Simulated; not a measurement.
Data:

Host crystal: monolayer 1H WS2, with a band gap (PBE, scalar-relativistic without spin-orbit coupling).

End structure of W on monolayer 1H WS2, one in a 3x3 cell, started at the site 'bridge S-S (span 3.2 Å)':

```xyz
28
Lattice="9.5622 0.0000 0.0000 -4.7811 8.2811 0.0000 0.0000 0.0000 22.5000" Properties=species:S:1:pos:R:3 pbc="T T T"
W     -0.0097     1.8363    11.2945
W     -1.6130     4.6007    11.2500
W     -3.1986     7.3467    11.2500
W      3.1860     1.8428    11.2500
W      1.5937     4.6006    11.2500
W     -0.0096     7.3571    11.2436
W      6.3569     1.8428    11.2500
W      4.7714     4.5968    11.2407
W      3.1791     7.3467    11.2500
S      1.6546     0.8755    12.8966
S     -0.0097     3.7581    12.8966
S     -1.5988     6.4396    12.8205
S      4.7715     0.9110    12.8205
S      3.1864     3.6816    12.8227
S      1.5795     6.4396    12.8206
S      7.8883     0.8754    12.8966
S      6.3564     3.6816    12.8227
S      4.7714     6.4270    12.8227
S      1.5650     0.9272     9.7109
S     -0.0097     3.6545     9.7109
S     -1.6080     6.4343     9.6717
S      4.7714     0.9216     9.6717
S      3.1776     3.6766     9.6704
S      1.5887     6.4343     9.6716
S      7.9779     0.9272     9.7109
S      6.3652     3.6766     9.6704
S      4.7714     6.4371     9.6704
W     -0.0097     1.8363    14.3253
```

Model: 28-atom slab, 2x2x1 mesh, Fermi-Dirac 0.01 eV, dipole correction, 1 atoms held, the rest relaxed; held to the part of the start's symmetry that mesh and held atoms allow; spin-polarised, ending with about 6.0 μB a cell; orders that need a larger cell were not tried, no spin-orbit, no U, no dispersion correction. At the end it is bonded to 3 S + W. In PBE it is, or lies within 0.03 eV of, the lowest of the starts that converged.

A negative adsorption energy means that the adsorbate is more stable on the surface than in its reference.

Estimate the change of the step from the bottom to the top vacuum level, against the clean slab that PBE returns for this input.

0.14 eV

Give the adsorption energy against an atom of bcc W at the level PBE.

7.04 eV
